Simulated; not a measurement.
## PbS (model structure, from the zincblende type, F-43m, No. 216)

All values below come from PBE0 form with 20 % exact exchange (PAW).

Settings: plane-wave cutoff 460 eV, 6×6×6 k mesh, Fermi–Dirac smearing 0.01 eV, scalar-relativistic PAW data made under PBE.

Cell (relaxed with PBEsol):

```yaml
crystal:
  lattice:
    - [0.00000, 3.27151, 3.27151]
    - [3.27151, 0.00000, 3.27151]
    - [3.27151, 3.27151, 0.00000]
  atoms:
    - { symbol: S, position: [0.75000, 0.75000, 0.75000] }
    - { symbol: Pb, position: [0.00000, 0.00000, 0.00000] }
```

For PbS (model structure, from the zincblende type, F-43m, No. 216), the band gap is 1.62 eV, the smallest direct gap on the k points sampled is 2.19 eV and the direct gap at Γ is 5.59 eV.

Note: the cell keeps the symmetry of its start, so it can be a saddle point; cell and atoms aren't relaxed at this level (pressure 1.3 GPa).

Spin–orbit coupling is not included; with these elements it can move the gap by several tenths of an eV or more.

A model structure was made by putting elements into a prototype or built by hand; it is no filed structure, need not be a known phase, and can be a saddle point held by its symmetry.
